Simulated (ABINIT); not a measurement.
A relaxation of the atoms of rock-salt LiI with one atom displaced (I4mm, 2 atoms in the cell) with ABINIT.

Method of the run: PBE, PAW (JTH v2.0 PBE PAW) (plane waves; ABINIT 10.0.3).

Input:

```
# LiI, JTH v2.0 PBE PAW
pp_dirpath "./"
pseudos "Li.GGA_PBE-JTH.xml, I.GGA_PBE-JTH.xml"
acell 3*1.0 Angstrom
rprim
         0.0000000000    3.0250500000    3.0250500000
         3.0250500000    0.0000000000    3.0250500000
         3.0250500000    3.0250500000   -0.0000000000
natom 2
ntypat 2
znucl 3 53
typat 1 2
xred
         0.0247930000    0.0247930000    0.9752070000
         0.5000000000    0.5000000000    0.5000000000
ecut 544 eV
pawecutdg 1088 eV
pawxcdev 0
ixc 11
occopt 3
tsmear 0.00183747
nband 10
kptopt 1
ngkpt 6 6 6
nshiftk 1
shiftk 0 0 0
nstep 50
tolvrs 1.0e-12
ionmov 22
ntime 40
tolmxf 0.000972
prtwf 0
prtden 0
prtvol 1
enunit 2
```

The program printed (abridged):

```
--- !BeginCycle
solver: {iscf: 17, nstep: 50, nline: 4, wfoptalg: 10, }
tolerances: {tolvrs: 1.00E-12, }
...

     iter   Etot(hartree)      deltaE(h)  residm     nres2
 ETOT  1  -19.193221240647    -1.919E+01 4.570E-01 6.874E-01
 ETOT  2  -19.274607266579    -8.139E-02 2.609E-02 1.490E-01
 ETOT  3  -19.274022616770     5.846E-04 7.280E-03 5.174E-02
 ETOT  4  -19.273959459841     6.316E-05 2.324E-04 1.278E-03
 ETOT  5  -19.273976323957    -1.686E-05 8.148E-05 2.187E-04
   [... 4 lines left out ...]
 ETOT 10  -19.273976398868    -2.736E-13 3.354E-05 3.214E-10
 ETOT 11  -19.273976398862     5.937E-12 1.899E-05 2.359E-11
 ETOT 12  -19.273976398859     2.778E-12 3.774E-05 3.564E-12
 ETOT 13  -19.273976398859     8.527E-14 2.097E-05 2.121E-13
 At SCF step   13       nres2   =  2.12E-13 < tolvrs=  1.00E-12 =>converged.

 Cartesian components of stress tensor (hartree/bohr^3)
  sigma(1 1)=  1.59376598E-05  sigma(3 2)=  0.00000000E+00
  sigma(2 2)=  1.59376598E-05  sigma(3 1)=  0.00000000E+00
  sigma(3 3)=  2.03914448E-06  sigma(2 1)=  0.00000000E+00

 ----iterations are completed or convergence reached----

 reduced coordinates (array xred) for    2 atoms
       0.022562567159      0.022562567159      0.977437432841
       0.502230432841      0.502230432841      0.497769567159
 cartesian forces (eV/Angstrom) at end:
    1     -0.00000000000000    -0.00000000000000    -0.04098099930220
    2      0.00000000000000     0.00000000000000     0.04098099930220
 frms,max,avg= 2.3660391E-02 4.0980999E-02   0.000E+00  0.000E+00 -5.136E-04 e/A
   [... lines left out ...]
 Fermi (or HOMO) energy (hartree) =  -0.08487   Average Vxc (hartree)=  -0.29670
 Fermi (or HOMO) energy (eV) =  -2.30950   Average Vxc (eV)=  -8.07368
total_energy        : -1.92740236573572E+01
   [... lines left out ...]
...

     1       -0.002230432841     -0.002230432841      0.002230432841
     2        0.002230432841      0.002230432841     -0.002230432841

-Cartesian components of stress tensor (GPa)         [Pressure= -3.6756E-01 GPa]
- sigma(1 1)=  4.58603785E-01  sigma(3 2)=  0.00000000E+00
- sigma(2 2)=  4.58603785E-01  sigma(3 1)=  0.00000000E+00
- sigma(3 3)=  1.85482165E-01  sigma(2 1)=  0.00000000E+00

 Calculation completed.
```

The run met its loose force threshold (`tolmxf`), but stopped well short of the rock-salt minimum.

Summary of the result:
* **Free energy E − TS**: -524.47 eV
* **Top of the valence band (on the code's own zero)**: -4.07 eV
* **Gap on the k-point mesh**: 4.19 eV
* **Pressure**: -0.37 GPa
* **Largest force (vector length)**: 0.041 eV/Å
* **Relaxation steps**: 4

The starting cell has typed, rounded lattice constants, without a prior relaxation at this level. Its lattice was rescaled by up to half a per cent. For this run, on top of that: one atom moved by 0.15 angstrom. Spin-orbit coupling is off. The cell was held fixed. At the end lithium is still displaced from its rock-salt site relative to iodine, most of the way it was at the start, since the restoring force is small and already below the threshold. A tighter `tolmxf` is needed to reach the minimum.

Cost on one core of a shared machine: roughly 90 s.
